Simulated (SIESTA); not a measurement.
Input and output of a relaxation of cell and atoms for CaGaN (P4/nmm, 6 atoms in the cell) (SIESTA).

Method: LDA PW92, numerical atomic orbitals TZP, PseudoDojo LDA standard norm-conserving potentials (rewritten from UPF to PSML) run with SIESTA 5.4.2.

```xyz
6
Lattice="3.5701 0.0000 0.0000 0.0000 3.5701 0.0000 0.0000 0.0000 7.5149" Properties=species:S:1:pos:R:3 pbc="T T T"
Ca     1.7850     0.0000     4.8788
Ca     0.0000     1.7850     2.6362
Ga     0.0000     1.7850     6.9039
Ga     1.7850     0.0000     0.6110
N      0.0000     1.7850     5.0563
N      1.7850     0.0000     2.4586
```

Reference input (self-consistent single point, DFT, LDA PW92, numerical atomic orbitals TZP, PseudoDojo LDA standard norm-conserving potentials (rewritten from UPF to PSML)): XC.functional = LDA; XC.authors = PW92; potentials = PseudoDojo LDA standard; PAO.BasisSize = TZP; PAO.EnergyShift = 0.01 Ry; MeshCutoff = 300 Ry; kgrid.MonkhorstPack = 8 8 4; OccupationFunction = MP; OccupationMPOrder = 0; ElectronicTemperature = 0.136 eV; MaxSCFIterations = 150; SCF.Mixer.Method = Broyden. This run's input differs from it in these lines:

```diff
@@ -47,2 +47,7 @@
 Diag.ParallelOverK           true
+MD.TypeOfRun                 FIRE
+MD.Steps                     40
+MD.MaxForceTol               0.02 eV/Ang
+MD.VariableCell              true
+MD.MaxStressTol              0.05 GPa
 WriteForces                  true
```

The program printed (abridged):

```
        iscf     Eharris(eV)        E_KS(eV)     FreeEng(eV)     dDmax    Ef(eV) dHmax(eV)
   scf:    1    -6766.450137    -6810.142522    -6810.150202  2.360618 -5.099318 14.608384
   scf:    2    -6828.434570    -6823.025143    -6823.030574  0.511651 -5.680438  2.323863
   scf:    3    -6823.566162    -6823.451611    -6823.458021  0.155185 -5.578500  1.768631
   scf:    4    -6823.015712    -6823.402776    -6823.408362  0.096368 -5.401420  1.678945
   scf:    5    -6822.946297    -6823.190431    -6823.195647  0.018476 -5.359619  2.203873
   [... 3 lines left out ...]
   scf:    9    -6823.606287    -6823.606297    -6823.612707  0.002568 -5.470371  0.004856
   scf:   10    -6823.606297    -6823.606297    -6823.612707  0.000249 -5.470079  0.004455
   scf:   11    -6823.606302    -6823.606300    -6823.612709  0.000132 -5.469870  0.001366
   scf:   12    -6823.606301    -6823.606301    -6823.612710  0.000055 -5.469777  0.000301
SCF Convergence by DM+H criterion
max |DM_out - DM_in|         :     0.0000553752
max |H_out - H_in|      (eV) :     0.0003006349
SCF cycle converged after 12 iterations

Using DM_out to compute the final energy and forces

siesta: E_KS(eV) =            -6823.6063

siesta: E_KS - E_eggbox =     -6823.6063

siesta: Atomic forces (eV/Ang):
     1   -0.000000   -0.000000    0.576286
     2    0.000000    0.000000   -0.576286
     3    0.000000    0.000000   -0.241406
     4   -0.000000    0.000000    0.241406
     5   -0.000000   -0.000000    0.236556
     6   -0.000000   -0.000000   -0.236556
   Tot    0.000000    0.000000   -0.000000
   Max    0.576286
   Res    0.222696    sqrt( Sum f_i^2 / 3N )
   Max    0.576286    constrained

   [... lines left out ...]
siesta: Pressure (static):         -1.97964914  kBar
siesta: Pressure (total):         -1.97964914  kBar
No target stress found, assuming hydrostatic MD.TargetPressure.
Target stress (kBar)
outcell: Cell volume (Ang**3)        :     95.5561
        iscf     Eharris(eV)        E_KS(eV)     FreeEng(eV)     dDmax    Ef(eV) dHmax(eV)
siesta: Pressure (static):          0.04757254  kBar
siesta: Pressure (total):          0.04757254  kBar
outcell: Cell volume (Ang**3)        :     95.5561
siesta: FreeEng =     -6823.646133
   [... lines left out ...]
             -0.255  -0.074   0.382  -0.074   0.009   0.008   0.013   0.008

              0.002

mulliken: Qtot =       56.000

Mulliken Atomic Populations:
Atom #   charge [q] valence [e]  Species
     1     1.279093    8.720907  Ca
     2     1.279093    8.720907  Ca
     3    -0.514663   13.514663  Ga
     4    -0.514663   13.514663  Ga
     5    -0.764430    5.764430  N
     6    -0.764430    5.764430  N
 Total    -0.000000
```

The run converged. 

Summary of the result:
Free energy E − TS: -6823.6461 eV
Fermi level (on the code's own zero): -5.46 eV
Pressure: 0.00 GPa
Largest force (vector length): 0.006 eV/Å
Final cell: a = 3.553 Å, b = 3.553 Å, c = 7.570 Å, α = 90.00°, β = 90.00°, γ = 90.00°
Final volume per atom: 15.93 Å³
Relaxation steps: 36

The starting cell comes from a database of computed structures (which also holds hypothetical and non-ambient phases and stackings), without a prior relaxation at this level. Values carry the incompleteness of an atom-centred basis. The run gives no clean gap (levels at the Fermi energy touch, overlap or are partly filled at this smearing), which alone does not show that the compound is a metal.

Cost on one core of a shared machine: roughly 20 min.
